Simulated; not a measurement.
Start of a relaxation of BP-ML on BP-ML on BP-ML (BP-ML is planar boron phosphide; facing P atop P, which symmetry holds and which is mostly a maximum against sliding; BP-ML a predicted or substrate-bound sheet, here free):

```xyz
6
Lattice="3.2058 0.0000 0.0000 -1.6029 2.7763 0.0000 0.0000 0.0000 24.7000" Properties=species:S:1:pos:R:3 pbc="T T T"
B      0.0000     1.8509     9.0000
P      1.6029     0.9254     9.0000
B      0.0000     0.0000    12.3500
P      1.6029     0.9254    12.3500
B      0.0000     1.8509    15.7000
P      1.6029     0.9254    15.7000
```

Computed with PBE+D3(BJ) (plane waves to 420 eV, PAW). Scalar-relativistic, without spin–orbit coupling. Its k-point mesh 12×12×1, Fermi–Dirac width 0.01 eV. A dipole correction is on.

Held fixed: the whole cell; free forces relaxed under 0.012 eV/Å.

Question: What does it relax into, and how much energy is released?

Answer: The energy falls by 0.044 eV, and the end has space group P3m1; the largest move of an atom within the cell is 0.382 Å (B5).

```xyz
6
Lattice="3.2058 0.0000 0.0000 -1.6029 2.7763 0.0000 0.0000 0.0000 24.7000" Properties=species:S:1:pos:R:3 pbc="T T T"
B      0.0000     1.8509     8.6219
P      1.6029     0.9254     8.6329
B      0.0000     0.0000    12.3462
P      1.6029     0.9254    12.3462
B      0.0000     1.8509    16.0819
P      1.6029     0.9254    16.0708
```
